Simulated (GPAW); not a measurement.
GPAW 25.7.0, DFT, PBE, plane waves, PAW datasets of gpaw-data 1.0.1: diamond, atoms displaced, 2 atoms. Basis and mesh were picked for this test and aren't claimed converged.

```json
{
  "cell": "2.52, 2.52, 2.52 Å; 60, 60, 60°",
  "distance_to_the_nearest_atom": "1.48 to 1.48 Å",
  "task": "scf",
  "mode.name": "pw",
  "mode.ecut": "500 eV",
  "xc": "PBE",
  "k mesh": "10×10×10",
  "kpts.gamma": "true",
  "occupations.name": "fermi-dirac",
  "occupations.width": "0.001 eV",
  "convergence.density (electrons an electron)": "1e-05",
  "maxiter": "150",
  "parallel.kpt": "4",
  "parallel.band": "1",
  "parallel.domain": "1",
  "parallel.sl_auto": "false",
  "parallel.augment_grids": "true",
  "mixer.backend": "pulay (default)",
  "mixer.method": "separate (default)",
  "mixer.beta": "0.05 (default)",
  "mixer.nmaxold": "5 (default)",
  "mixer.weight": "50 (default)",
  "convergence.eigenstates (eV² an electron)": "4e-08 (default)",
  "convergence.energy (eV an electron)": "0.0005 (default)",
  "k-points after symmetry (base settings)": "504",
  "bands (base settings)": "8",
  "electrons (base settings)": "8",
  "plane waves (base settings)": "302",
  "coarse grid (base settings)": "14*14*14",
  "symmetry operations (base settings)": "1"
}
```

It runs on a single node (AMD EPYC (Zen 5), 96 cores on 1 socket, no SMT, 12 L3 cache groups; 94 cores' worth of CPU time may be used).

Each time is the median wall time of two to five repeats, run one at a time on the otherwise empty machine; start-up is included. Unless noted, each process is bound to its own block of adjacent cores. The times hold for this build (conda-forge: Open MPI, OpenMP, OpenBLAS, FFTW, ScaLAPACK, ELPA). Scratch files lie in a memory file system.

First run (4 ranks, eigensolver.name = dav (default), eigensolver.niter = 2 (default), nbands = 8 (default), eigensolver.blocksize = not set):

```
Timing:                              incl.     excl.
-----------------------------------------------------------
Forces:                              0.020     0.020   0.4%
Hamiltonian:                         0.008     0.000   0.0%
 Atomic:                             0.007     0.007   0.1%
  XC Correction:                     0.000     0.000   0.0%
 Calculate atomic Hamiltonians:      0.000     0.000   0.0%
 Communicate:                        0.000     0.000   0.0%
 Initialize Hamiltonian:             0.000     0.000   0.0%
 Poisson:                            0.000     0.000   0.0%
 XC 3D grid:                         0.001     0.001   0.0%
LCAO initialization:                 0.778     0.003   0.1%
 LCAO eigensolver:                   0.136     0.001   0.0%
  Calculate projections:             0.001     0.001   0.0%
  DenseAtomicCorrection:             0.002     0.002   0.0%
  Distribute overlap matrix:         0.000     0.000   0.0%
  Orbital Layouts:                   0.004     0.004   0.1%
  Potential matrix:                  0.121     0.121   2.4%
  Sum over cells:                    0.007     0.007   0.1%
 LCAO to grid:                       0.254     0.254   5.0%
 Set positions (LCAO WFS):           0.385     0.052   1.0%
  Basic WFS set positions:           0.000     0.000   0.0%
  Basis functions set positions:     0.000     0.000   0.0%
  P tci:                             0.068     0.068   1.3%
  ST tci:                            0.258     0.258   5.1%
  mktci:                             0.007     0.007   0.1%
PWDescriptor:                        0.022     0.022   0.4%
SCF-cycle:                           3.903     0.091   1.8%
 Davidson:                           3.426     0.961  19.0%
  Apply H:                           0.343     0.307   6.1%
   HMM T:                            0.036     0.036   0.7%
  Subspace diag:                     0.619     0.039   0.8%
   calc_h_matrix:                    0.440     0.087   1.7%
    Apply H:                         0.353     0.311   6.1%
     HMM T:                          0.042     0.042   0.8%
   diagonalize:                      0.095     0.095   1.9%
   rotate_psi:                       0.046     0.046   0.9%
  calc. matrices:                    1.166     0.481   9.5%
   Apply H:                          0.685     0.613  12.1%
    HMM T:                           0.072     0.072   1.4%
  diagonalize:                       0.272     0.272   5.4%
  rotate_psi:                        0.065     0.065   1.3%
 Density:                            0.202     0.000   0.0%
  Atomic density matrices:           0.028     0.028   0.5%
  Mix:                               0.012     0.012   0.2%
  Multipole moments:                 0.001     0.001   0.0%
  Pseudo density:                    0.161     0.161   3.2%
   Symmetrize density:               0.000     0.000   0.0%
 Hamiltonian:                        0.171     0.002   0.0%
  Atomic:                            0.137     0.137   2.7%
   XC Correction:                    0.000     0.000   0.0%
  Calculate atomic Hamiltonians:     0.004     0.004   0.1%
  Communicate:                       0.000     0.000   0.0%
  Poisson:                           0.001     0.001   0.0%
  XC 3D grid:                        0.028     0.028   0.6%
 Orthonormalize:                     0.012     0.002   0.0%
  calc_s_matrix:                     0.003     0.003   0.1%
  inverse-cholesky:                  0.002     0.002   0.0%
  projections:                       0.005     0.005   0.1%
  rotate_psi_s:                      0.001     0.001   0.0%
Set symmetry:                        0.006     0.006   0.1%
Other:                               0.322     0.322   6.4%
-----------------------------------------------------------
Total:                                         5.060 100.0%
```

Second run:

```
Timing:                              incl.     excl.
-----------------------------------------------------------
Forces:                              0.020     0.020   0.7%
Hamiltonian:                         0.009     0.000   0.0%
 Atomic:                             0.007     0.007   0.2%
  XC Correction:                     0.000     0.000   0.0%
 Calculate atomic Hamiltonians:      0.000     0.000   0.0%
 Communicate:                        0.000     0.000   0.0%
 Initialize Hamiltonian:             0.000     0.000   0.0%
 Poisson:                            0.000     0.000   0.0%
 XC 3D grid:                         0.002     0.002   0.1%
LCAO initialization:                 0.775     0.003   0.1%
 LCAO eigensolver:                   0.134     0.001   0.0%
  Calculate projections:             0.001     0.001   0.0%
  DenseAtomicCorrection:             0.002     0.002   0.1%
  Distribute overlap matrix:         0.000     0.000   0.0%
  Orbital Layouts:                   0.004     0.004   0.1%
  Potential matrix:                  0.120     0.120   4.1%
  Sum over cells:                    0.007     0.007   0.2%
 LCAO to grid:                       0.258     0.258   8.9%
 Set positions (LCAO WFS):           0.380     0.052   1.8%
  Basic WFS set positions:           0.000     0.000   0.0%
  Basis functions set positions:     0.000     0.000   0.0%
  P tci:                             0.067     0.067   2.3%
  ST tci:                            0.254     0.254   8.8%
  mktci:                             0.007     0.007   0.3%
PWDescriptor:                        0.022     0.022   0.8%
SCF-cycle:                           1.740     0.068   2.3%
 Davidson:                           1.393     0.396  13.6%
  Subspace diag:                     0.445     0.027   0.9%
   calc_h_matrix:                    0.319     0.063   2.2%
    Apply H:                         0.256     0.226   7.8%
     HMM T:                          0.031     0.031   1.1%
   diagonalize:                      0.066     0.066   2.3%
   rotate_psi:                       0.032     0.032   1.1%
  calc. matrices:                    0.426     0.176   6.1%
   Apply H:                          0.250     0.223   7.7%
    HMM T:                           0.027     0.027   0.9%
  diagonalize:                       0.103     0.103   3.6%
  rotate_psi:                        0.024     0.024   0.8%
 Density:                            0.144     0.000   0.0%
  Atomic density matrices:           0.020     0.020   0.7%
  Mix:                               0.009     0.009   0.3%
  Multipole moments:                 0.001     0.001   0.0%
  Pseudo density:                    0.115     0.115   4.0%
   Symmetrize density:               0.000     0.000   0.0%
 Hamiltonian:                        0.123     0.001   0.0%
  Atomic:                            0.099     0.099   3.4%
   XC Correction:                    0.000     0.000   0.0%
  Calculate atomic Hamiltonians:     0.003     0.003   0.1%
  Communicate:                       0.000     0.000   0.0%
  Poisson:                           0.000     0.000   0.0%
  XC 3D grid:                        0.020     0.020   0.7%
 Orthonormalize:                     0.012     0.002   0.1%
  calc_s_matrix:                     0.003     0.003   0.1%
  inverse-cholesky:                  0.002     0.002   0.1%
  projections:                       0.005     0.005   0.2%
  rotate_psi_s:                      0.001     0.001   0.0%
Set symmetry:                        0.006     0.006   0.2%
Other:                               0.328     0.328  11.3%
-----------------------------------------------------------
Total:                                         2.900 100.0%
```

### Question
Both blocks come from the same system on the same machine. Which change was made from the first run to the second?
A. eigensolver.name = rmm-diis, eigensolver.blocksize = 1
B. eigensolver.niter = 1
C. nbands = 200%
D. eigensolver.niter = 4

### Answer
B, eigensolver.niter = 1. The largest move is in the band solver (Davidson, Orthonormalize): 3.4 s to 1.4 s. Each SCF iteration now does one Davidson step in place of two, which halves the work under "calc. matrices" per iteration. The count of SCF iterations also fell, from 22 to 16, but that alone explains less than half of the saving. The other changes gave 6.1 s (nbands = 200%), 6.1 s (eigensolver.name = rmm-diis, eigensolver.blocksize = 1), 5.7 s (eigensolver.niter = 4), against 3.9 s here and 6.1 s at first.
